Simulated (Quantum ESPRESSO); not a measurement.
Input and output of a self-consistent single point for GeSe (Pnma, 8 atoms in the cell) (Quantum ESPRESSO).

Computed with PBE, PSlibrary ultrasoft (PBE) pseudopotentials (plane waves; Quantum ESPRESSO 7.5).

```
CELL_PARAMETERS angstrom
     11.33595     0.00000     0.00000
      0.00000     3.81408     0.00000
      0.00000     0.00000     4.69748
ATOMIC_POSITIONS crystal
  Ge 0.12910 0.25000 0.11900
  Ge 0.87090 0.75000 0.88100
  Ge 0.37090 0.75000 0.61900
  Ge 0.62910 0.25000 0.38100
  Se 0.84928 0.25000 0.51547
  Se 0.15072 0.75000 0.48453
  Se 0.65072 0.75000 0.01547
  Se 0.34928 0.25000 0.98453
```

Reference input (self-consistent single point, DFT, PBE, plane waves, PSlibrary ultrasoft (PBE) pseudopotentials): ecutwfc = 30 Ry; ecutrho = 180 Ry; occupations = smearing; smearing = gaussian; degauss = 0.000734986 Ry; potentials = {Ge: Ge.pbe-n-rrkjus_psl.1.0.0.UPF, Se: Se.pbe-n-rrkjus_psl.1.0.0.UPF}; K_POINTS = automatic 2 4 3 0 0 0; conv_thr = 1e-10 Ry; mixing_beta = 0.3. This run's input differs from it in these lines:

```diff
@@ -13,4 +13,4 @@
    ntyp = 2
-   ecutwfc = 30
-   ecutrho = 180
+   ecutwfc = 27
+   ecutrho = 162
    occupations = 'smearing'
```

Log, with long lists cut:

```
     Self-consistent Calculation

     iteration #  1     ecut=    27.00 Ry     beta= 0.30

---- Real-time Memory Report at c_bands before calling an iterative solver
            88 MiB given to the printing process from OS
            60 MiB allocation reported by mallinfo(arena+hblkhd)
------------------

     Threshold (ethr) on eigenvalues was too large:
     Diagonalizing with lowered threshold

---- Real-time Memory Report at c_bands before calling an iterative solver
           108 MiB given to the printing process from OS
            80 MiB allocation reported by mallinfo(arena+hblkhd)
------------------

   [... lines left out ...]

---- Real-time Memory Report at c_bands before calling an iterative solver
           118 MiB given to the printing process from OS
            89 MiB allocation reported by mallinfo(arena+hblkhd)
------------------

     total energy              =    -130.54800797 Ry
     estimated scf accuracy    <          1.2E-09 Ry

     iteration # 13     ecut=    27.00 Ry     beta= 0.30

---- Real-time Memory Report at c_bands before calling an iterative solver
           118 MiB given to the printing process from OS
            89 MiB allocation reported by mallinfo(arena+hblkhd)
------------------
     End of self-consistent calculation

     the Fermi energy is     5.0662 ev

!    total energy              =    -130.54800797 Ry
     estimated scf accuracy    <          7.8E-11 Ry
     smearing contrib. (-TS)   =      -0.00000000 Ry
     internal energy E=F+TS    =    -130.54800797 Ry

     convergence has been achieved in  13 iterations

     Forces acting on atoms (cartesian axes, Ry/au):

     atom    1 type  1   force =    -0.00524877   -0.00000000   -0.00307416
     atom    2 type  1   force =     0.00524877    0.00000000    0.00307416
     atom    3 type  1   force =     0.00524877    0.00000000   -0.00307416
     atom    4 type  1   force =    -0.00524877    0.00000000    0.00307416
     atom    5 type  2   force =     0.00554733    0.00000000   -0.00350597
   [... lines left out ...]

     Total force =     0.017896     Total SCF correction =     0.000019

          total   stress  (Ry/bohr**3)                   (kbar)     P=        5.76
   0.00003408   0.00000000   0.00000000            5.01        0.00        0.00
   0.00000000   0.00008773   0.00000000            0.00       12.91        0.00
   0.00000000   0.00000000  -0.00000435            0.00        0.00       -0.64

   JOB DONE.
```

The run converged in 13 iterations. Against the reference run the free energy rises by 1.8 meV/atom, the pressure moves little (0.60 to 0.58 GPa), the largest force hardly changes (0.167 to 0.169 eV/Å) and the gap on the mesh stays at 0.894 eV.

The starting cell comes from a database of computed structures (which also holds hypothetical and non-ambient phases and stackings), without a prior relaxation at this level. Its lattice was rescaled by a random factor within 2.5 % of one.
